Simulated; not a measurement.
Take AlP in the zinc blende structure (space group F-43m, No. 216; a = 5.5078 Å) as the base. Axes: x, y, z lie along the cube axes.

Computed with PBE/PAW, spin-orbit coupling left out.

Small strains at fixed cell, atoms relaxed; stresses less that of the base, compression positive, in the order xx, yy, zz, yz, xz, xy:

| strain tensor components (%) | stress (GPa) |
|---|---|
| 0.42, -0.76, 0.18, 0.94, -1.23, 0.35 | -0.16, 0.57, 0.02, -1.14, 1.47, -0.41 |
| 0.85, 0.83, -1.17, 0.52, -0.42, -1.16 | -0.83, -0.81, 0.40, -0.63, 0.52, 1.36 |
| 0.00, 0.00, 0.00, 0.00, 1.71, 0.00 | 0.03, -0.03, 0.03, 0.00, -2.07, 0.00 |

Extract the cubic elastic constants and what follows from them, and test mechanical stability.

With σ_ii = C11 ε_ii + C12 (tr ε − ε_ii) and σ_ij = 2 C44 ε_ij (tension positive), least squares gives C11 ≈ 122 GPa, C12 ≈ 61 GPa and C44 ≈ 60 GPa (good to about 1 GPa or a few per cent; finite strains leave residuals of a few hundredths of a GPa). Then B = (C11 + 2 C12)/3 ≈ 81 GPa, C′ = (C11 − C12)/2 ≈ 30 GPa and the Zener ratio C44/C′ ≈ 2.0. The Born criteria for a cubic crystal are met. Phonon stability is a separate test, not made here.
